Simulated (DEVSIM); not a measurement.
Structure: abrupt GaP n-p junction, at 300 K.

| layer (left to right) | material | thickness (μm) | Nd (cm⁻³) | Na (cm⁻³) | τn (s) | τp (s) |
|---|---|---|---|---|---|---|
| 1 | GaP | 42.0 | 3.4e15 | - | 6.2e-7 | 6.2e-7 |
| 2 | GaP | 51.0 | - | 6.6e17 | 1.9e-8 | 6.2e-7 |

Left contact: ohmic. Right contact: ohmic. Voltage is applied to the left contact. Recombination: SRH at mid-gap, Auger. Mobility is constant in doping.

This is a model device: material constants are rounded textbook-type values typed into the input, and sizes, dopings and lifetimes were drawn at random. Values at 300 K.

| parameter | GaP |
|---|---|
| gap (eV) | 2.26 |
| affinity (eV) | 3.8 |
| permittivity | 11.1 |
| Nc (cm⁻³) | 1.8e19 |
| Nv (cm⁻³) | 1.9e19 |
| μn (cm²/Vs) | 250 |
| μp (cm²/Vs) | 150 |
| Cn (cm⁶/s) | 1e-30 |
| Cp (cm⁶/s) | 1e-30 |

Simulated with DEVSIM: 1D drift-diffusion, Boltzmann statistics, complete ionisation; no tunnelling, impact ionisation, image-force lowering or self-heating.

Give the small-signal capacitance in reverse bias (quasi-static).


| V (V) | C (nF/cm²) |
|---|---|
| 0.4 | 10.8 |
| 1 | 9.61 |
| 2 | 8.28 |
| 3 | 7.38 |
| 4 | 6.72 |
| 6 | 5.81 |
| 8 | 5.19 |
| 10 | 4.73 |
| 13 | 4.23 |
| 16 | 3.86 |
| 20 | 3.49 |
